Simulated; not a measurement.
A computed series for ZnSiP2: carrier doping

The reference is ZnSiP$_{2}$ in the chalcopyrite structure (space group I-42d, No. 122; a = 5.378 Å, c = 10.466 Å).

Carriers are added at fixed cell with a uniform background; the Fermi–Dirac width is that of 300 K.

All numbers come from r2SCAN, scalar-relativistic without spin-orbit coupling.

Notes on the quantities. Fermi level from band edge: Fermi level relative to the doped band's edge (positive inside the band; to 0.05 eV).

```
change                    Fermi level from band edge  gap between the host's bands
------------------------  --------------------------  ----------------------------
undoped                                            –                       1.55 eV
electrons 3.0×10^21 cm⁻³                    +0.60 eV                       1.51 eV
electrons 5.0×10^21 cm⁻³                    +0.80 eV                       1.48 eV
electrons 7.0×10^21 cm⁻³                    +0.90 eV                       1.46 eV
electrons 1.0×10^22 cm⁻³                    +1.05 eV                       1.41 eV
holes 3.0×10^21 cm⁻³                        +0.45 eV                       1.60 eV
holes 5.0×10^21 cm⁻³                        +0.55 eV                       1.64 eV
holes 7.0×10^21 cm⁻³                        +0.65 eV                       1.69 eV
holes 1.0×10^22 cm⁻³                        +0.70 eV                       1.76 eV
```

Charged cell with a jellium background: band edges are those of the host's band count, energies are not comparable with the neutral cell, and many-body gap narrowing is missing. Stability against distortions was not tested.
